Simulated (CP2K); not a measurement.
## A short convergence ladder for CsGeI3 (Cm, 5 atoms in the cell)

```
CELL_PARAMETERS angstrom
      6.08413     0.00000     0.00000
      0.18321     6.08137     0.00000
     -0.23342    -0.22649     6.13785
ATOMIC_POSITIONS crystal
  Cs 0.91099 0.91099 0.58661
  Ge 0.37265 0.37265 0.13414
  I  0.41162 0.41162 0.58077
  I  0.91993 0.40881 0.09324
  I  0.40881 0.91993 0.09324
```

Base method: LDA (Pade form), GPW, DZVP-MOLOPT-SR-GTH basis, GTH-PADE potentials (GTH_POTENTIALS) (CP2K 2026.2).

Base settings: CUTOFF = 500 Ry; REL_CUTOFF = 50 Ry; KPOINTS/SCHEME = MONKHORST-PACK 2 2 2; GAMMA_CENTERED = T; XC_FUNCTIONAL = PADE; Cs/BASIS_SET = DZVP-MOLOPT-SR-GTH; Cs/POTENTIAL = GTH-PADE-q9; Ge/BASIS_SET = DZVP-MOLOPT-SR-GTH; Ge/POTENTIAL = GTH-PADE-q4; I/BASIS_SET = DZVP-MOLOPT-SR-GTH.

**The size of the supercell around a displaced atom**

On CsGeI3 (Cm, 5 atoms in the cell), and larger cells. The atom moved is the last I listed above, and it moves roughly across its short Ge–I bond.

In this ladder: SMEAR/METHOD = FERMI_DIRAC; ELECTRONIC_TEMPERATURE = 580.23 K.

Steps: 1 x 1 x 1 supercell, one I atom moved by 0.02 angstrom along z; 2 x 1 x 1 supercell, one I atom moved by 0.02 angstrom along z; 2 x 2 x 1 supercell, with the same move. The mesh is thinned in proportion. The cell is never doubled along its third axis, so the moved atom's images stay one cell apart there.

Only quantities that move along the ladder and can be compared are tabulated.

| atoms | largest change of a force by the displacement (eV/Å) |
|---|---|
| 5 | 0.0059 |
| 10 | 0.0056 |
| 20 | 0.0067 |

Smallest size that holds the largest change of a force by the displacement within 0.001 eV/Å: not settled: the last two steps still differ by 0.0011 eV/Å, over half the tolerance, so the ladder does not show it.

On the base run: the starting cell comes from a database of computed structures (which also holds hypothetical and non-ambient phases and stackings), without a prior relaxation at this level. Its lattice was rescaled by up to half a per cent. Values carry the incompleteness of an atom-centred basis.

Left out of this page: 1 run of the series failed or unconverged.
